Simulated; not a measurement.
Base system: HgSe in the zinc blende structure (space group F-43m, No. 216; a = 6.133 Å).

One thing is altered: full substitution Hg → Cd, then cell and atoms are relaxed.

Levels (PAW): PBEsol (420 eV, no SOC); PBEsol+SOC (420 eV, spin-orbit coupling included).

The geometry is relaxed with PBEsol.

| Item | Value |
|---|---|
| PBEsol electron mass | 0.049 mₑ (at Γ) |
| PBEsol band gap | 0.48 eV |
| PBEsol gap character | direct at Γ |

**Question.** How does going to PBEsol+SOC change the hole mass, electron mass, band gap and gap character?

**Answer.** The hole mass (degenerate bands, along [100]) comes out as 0.054, 0.64 mₑ (at Γ); the electron mass becomes 0.044 mₑ (at Γ) (PBEsol: 0.049 mₑ (at Γ)); the band gap drops by 0.12 eV to 0.36 eV; the gap character stays direct at Γ. The threefold valence maximum splits by Δso ≈ 0.37 eV.

Single points use the geometry relaxed with PBEsol. Differences between runs with and without spin-orbit coupling are approximate. Masses are band curvatures over ±0.01 Å⁻¹ around the edge. Whether these cells are dynamically stable was not tested. The runs without spin-orbit coupling are not spin-polarised. The small gap of CdSe is largely the functional's error: PBEsol strongly underestimates it, which also makes the electron mass too light.
